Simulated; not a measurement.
Consider this model of amorphous Al₃₀O₃₃N₈.

```xyz
71
Lattice="9.2910 0.0000 0.0000 0.0000 9.2910 0.0000 0.0000 0.0000 9.2910" Properties=species:S:1:pos:R:3 pbc="T T T"
Al     6.5267     7.4518     8.6446
Al     1.7652     1.8605     3.3480
Al     0.1681     4.4698     5.3990
Al     9.0949     2.3742     7.9363
Al     7.9875     2.5361     3.9525
Al     9.1935     8.5447     3.1322
Al     3.3925     9.0358     3.8587
Al     5.1115     9.0814     6.4215
Al     7.3058     0.4963     1.7119
Al     1.3676     0.4837     0.8302
Al     6.9462     4.1108     0.3266
Al     0.2779     0.8570     5.8723
Al     1.7112     6.5756     5.4460
Al     0.1839     7.2000     0.3525
Al     4.9810     5.2070     2.1508
Al     3.1792     1.1699     7.7107
Al     2.5233     7.4895     2.0881
Al     4.9463     4.9962     8.3066
Al     1.6583     4.8390     7.9465
Al     6.4434     2.4531     6.8317
Al     8.0262     5.5799     2.8612
Al     0.5745     3.7604     1.1866
Al     6.1603     7.6140     3.8479
Al     2.9041     4.5611     3.4068
Al     6.2027     4.5326     5.0313
Al     4.6684     0.3600     1.1428
Al     3.0348     7.4759     8.2312
Al     8.0292     7.3729     6.3115
Al     5.0546     2.3263     3.7584
Al     3.4585     3.0935     0.6705
O      3.4102     1.5432     4.1350
O      8.2865     1.8035     2.4143
O      0.6250     2.2331     0.2115
O      7.3843     2.8900     8.4463
O      0.0327     6.2046     5.8726
O      6.7485     6.5059     5.1187
O      1.4717     1.2511     7.1354
O      2.5086     7.5143     4.2347
O      0.0278     6.7957     2.4296
O      5.6574     4.2374     6.7694
O      3.4708     8.7673     7.1017
O      6.3392     6.2958     2.5440
O      3.1566     3.9979     8.3759
O      8.4289     7.4153     8.1955
O      4.5980     6.7657     8.5690
O      7.3784     8.6861     3.1731
O      6.1840     8.9084     0.4727
O      2.3091     6.2895     7.1100
O      6.7144     5.6612     8.8202
O      6.4903     8.2175     6.9996
O      4.9671     8.6677     4.7088
O      9.1484     8.5951     5.1426
O      0.4792     2.1654     4.6149
O      4.9324     1.4509     7.1217
O      1.8172     4.8840     4.7432
O      5.5775     1.4271     2.2437
O      8.9059     8.9604     1.0696
O      3.2759     5.8682     2.2073
O      0.4792     3.8315     7.0526
O      8.2013     4.3559     1.5552
O      0.8403     5.2763     0.1568
O      4.0817     8.4139     2.2874
O      8.1675     1.4242     6.7555
N      6.4381     2.3994     4.9461
N      5.1126     4.0362     0.7310
N      8.0488     4.3715     4.2556
N      1.5888     0.1125     2.7542
N      1.9196     7.9245     0.3405
N      2.1129     3.3300     2.2107
N      3.2540     1.2469     0.2864
N      4.7224     4.2159     3.7375
```

The numbers are results of PBE, scalar-relativistic without spin-orbit coupling (plane waves to 420 eV, PAW), not measurements.

A CHGNet melt-quench gave the starting glass, which DFT then relaxed. O and N atoms were pushed apart under 1.9 Å during the dynamics, to hinder bonds among them. The hot cell started wider than the set density and was brought back towards it in steps. It is the lowest in DFT energy of 2 quenches. It is a model cell: composition and starting density were chosen by hand, and all elements were melted together. No dispersion term was used. A short ab initio anneal came between quench and relaxation. Its density started from a set value of 3.00 and ended at 3.00 g/cm³. Cooling (nominally 290 K/ps over its main leg) ran many orders faster than in experiment, which tends to leave more defects and strain. Values belong to this one cell and scatter from quench to quench. The volume was held where the preparation left it, at a PBE pressure of -0.8 GPa (tension). Stress components on the final sampling reach 2.9 GPa.

Neighbours within Al-Al 2.66 Å, Al-O 2.28 Å, Al-N 2.40 Å, O-O 1.58 Å, O-N 1.64 Å, N-N 1.70 Å count as bonded. Two cations that share two anions don't count as bonded, nor two that share one unless they lie closer than Al-Al 2.59 Å.

Task: Give the coordination numbers, mean bond lengths and angles.

Result: 
```
Item                                                              Value
---------------------------------  ------------------------------------
Mean coordination of Al by anions           4.40 (18 with 4, 12 with 5)
Mean coordination of O             3.00 (1 with 2, 31 with 3, 1 with 4)
Mean coordination of N                        4.12 (7 with 4, 1 with 5)
Mean Al-O bond                     1.855 Å (spread 0.099 Å, 99 counted)
Mean Al-N bond                     1.932 Å (spread 0.101 Å, 33 counted)
Bond angle at Al                              mean 107.5°, spread 21.2°
Bond angle at O                               mean 116.7°, spread 17.8°
Bond angle at N                               mean 107.9°, spread 16.5°
```

Task: List the pairs of like atoms that count as bonded by the rules above.

Result: There are none by these rules.
